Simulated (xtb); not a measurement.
xtb 6.7.1, GFN1-xTB: Zn(NMe2)(SH)(tmeda) (C[N](C)[Zn]1([SH])<-[N](C)(C)CC[N]->1(C)C), 36 atoms. The geometry is a generated start, not checked to be a minimum at this level.

```json
{
  "run_flags": "--grad",
  "method": "GFN1-xTB",
  "--acc": "1 (default)",
  "--etemp (K)": "300 (default)",
  "basis_functions": "104",
  "valence_electrons": "78"
}
```

Charge 0 and multiplicity 1 are set for this test and not shown to be the ground state.

One run each on 1 thread. Values of broydamp tried: 0.02, 0.05, 0.1, 0.2, 0.4 (default), 0.6, 0.8, 1.

Task: How does the count of SCC iterations change with broydamp, and where is it least?

Result: Fewest SCC iterations, within one of each other: 0.4 (default) with 9, 0.6 with 10. The count rises to 17 at 0.02. All converge to one solution.

```csv
broydamp,SCC iterations,end
0.02,17,same solution
0.05,14,same solution
0.1,14,same solution
0.2,11,same solution
0.4 (default),9,same solution
0.6,10,same solution
0.8,12,same solution
1,13,same solution
```
